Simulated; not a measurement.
```
CELL_PARAMETERS angstrom
     13.50000     0.00000     0.00000
      0.00000    14.00000     0.00000
      0.00000     0.00000     1.61407
ATOMIC_POSITIONS crystal
  C  0.58961 0.50000 0.00000
  C  0.52125 0.59073 0.00000
  C  0.41063 0.55607 0.00000
  C  0.41063 0.44393 0.00000
  C  0.52125 0.40927 0.00000
```

Levels: PBE (plane waves to 420 eV, PAW); r2SCAN (plane waves to 500 eV, PAW); HSE06. Unmarked values and the geometry are of the first. Mesh 1×1×188. No spin polarisation. Isolated but for its images some 11 Å away. A hypothetical model. Symmetry and one short period hold its shape; lower forms weren't sought. HSE06 ran on a 1×1×11 mesh and at PBE's edge points. Buckling under compression is shut out by symmetry and the short period.

Task: Give the properties of this body.

Result: 
```
Item                                                                                                              Value
---------------------------------------------------------  ------------------------------------------------------------
largest distance between nuclei across the axis                                                                  2.54 Å
PBE gap                                                    0.52 eV, indirect, from k = 0.323 × 2π/c to k = 0.365 × 2π/c
electron mass along the axis (PBE)                                                                              0.18 mₑ
hole mass along the axis (PBE)                                                                                  0.15 mₑ
valence and conduction edges under the vacuum level (PBE)                                              5.39 and 4.87 eV
r2SCAN gap at this geometry                                                                                     0.59 eV
HSE06 gap at this geometry                                                                                      1.42 eV
axial stiffness dF/dε                                                                                            282 nN
```
